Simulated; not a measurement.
A geometry from early in the relaxation of the (100) surface of C54 TiSi2 in its 1x1 cell (cut with top plane 2 Si + Ti, bottom plane 2 Si + Ti), outermost plane spacing 1.20 Å in the ideal cut.

```yaml
crystal:
  lattice:
    - [5.95145, 0.00000, 0.00000]
    - [0.20592, 5.94789, 0.00000]
    - [0.00000, 0.00000, 26.00000]
  atoms:
    - { symbol: Si, position: [0.34583, 0.16920, 0.31706] }
    - { symbol: Si, position: [0.65417, 0.83080, 0.31706] }
    - { symbol: Ti, position: [0.00000, 0.50000, 0.31892] }
    - { symbol: Si, position: [0.66948, 0.33430, 0.36075] }
    - { symbol: Si, position: [0.33052, 0.66570, 0.36075] }
    - { symbol: Ti, position: [0.00000, 0.00000, 0.36118] }
    - { symbol: Si, position: [0.83796, 0.66404, 0.40704] }
    - { symbol: Si, position: [0.16204, 0.33596, 0.40704] }
    - { symbol: Ti, position: [0.50000, 0.00000, 0.40806] }
    - { symbol: Si, position: [0.16236, 0.83656, 0.45355] }
    - { symbol: Si, position: [0.83764, 0.16344, 0.45355] }
    - { symbol: Ti, position: [0.50000, 0.50000, 0.45259] }
    - { symbol: Si, position: [0.33752, 0.16248, 0.50000] }
    - { symbol: Si, position: [0.66248, 0.83752, 0.50000] }
    - { symbol: Ti, position: [0.00000, 0.50000, 0.50000] }
    - { symbol: Si, position: [0.66344, 0.33764, 0.54645] }
    - { symbol: Si, position: [0.33656, 0.66236, 0.54645] }
    - { symbol: Ti, position: [0.00000, 0.00000, 0.54741] }
    - { symbol: Si, position: [0.83596, 0.66204, 0.59296] }
    - { symbol: Si, position: [0.16404, 0.33796, 0.59296] }
    - { symbol: Ti, position: [0.50000, 0.00000, 0.59194] }
    - { symbol: Si, position: [0.16570, 0.83052, 0.63925] }
    - { symbol: Si, position: [0.83430, 0.16948, 0.63925] }
    - { symbol: Ti, position: [0.50000, 0.50000, 0.63882] }
    - { symbol: Si, position: [0.33080, 0.15417, 0.68294] }
    - { symbol: Si, position: [0.66920, 0.84583, 0.68294] }
    - { symbol: Ti, position: [0.00000, 0.50000, 0.68108] }
```

Set-up: 27 atoms, Si18Ti9, 9.6 Å thick at the start (thin: gaps and levels are the slab's own); mesh 7x7x1; 0.1 eV smearing; dipole correction on; one frame; start symmetry kept, larger cells not searched; no spin, no spin-orbit, no U.

Q: Which of the free atoms feel forces over three tenths of the largest in PBE run with an electronic-structure code, and what are they?

A: 

```json
[
 {"atom": "Ti3", "Fx (eV/Å)": "0.00", "Fy": "0.00", "Fz": "-0.35"},
 {"atom": "Ti27", "Fx (eV/Å)": "0.00", "Fy": "0.00", "Fz": "0.35"},
 {"atom": "Si4", "Fx (eV/Å)": "-0.06", "Fy": "-0.22", "Fz": "-0.12"},
 {"atom": "Si5", "Fx (eV/Å)": "0.06", "Fy": "0.22", "Fz": "-0.12"},
 {"atom": "Ti12", "Fx (eV/Å)": "0.00", "Fy": "0.00", "Fz": "0.26"},
 {"atom": "Ti18", "Fx (eV/Å)": "0.00", "Fy": "0.00", "Fz": "-0.26"},
 {"atom": "Si22", "Fx (eV/Å)": "0.23", "Fy": "0.05", "Fz": "0.12"},
 {"atom": "Si23", "Fx (eV/Å)": "-0.23", "Fy": "-0.05", "Fz": "0.12"},
 {"atom": "Si1", "Fx (eV/Å)": "0.16", "Fy": "0.11", "Fz": "0.08"},
 {"atom": "Si2", "Fx (eV/Å)": "-0.16", "Fy": "-0.11", "Fz": "0.08"},
 {"atom": "Si25", "Fx (eV/Å)": "-0.11", "Fy": "-0.15", "Fz": "-0.08"},
 {"atom": "Si26", "Fx (eV/Å)": "0.11", "Fy": "0.15", "Fz": "-0.08"},
 {"atom": "Ti9", "Fx (eV/Å)": "0.00", "Fy": "0.00", "Fz": "0.14"},
 {"atom": "Ti21", "Fx (eV/Å)": "0.00", "Fy": "0.00", "Fz": "-0.14"}
]
```
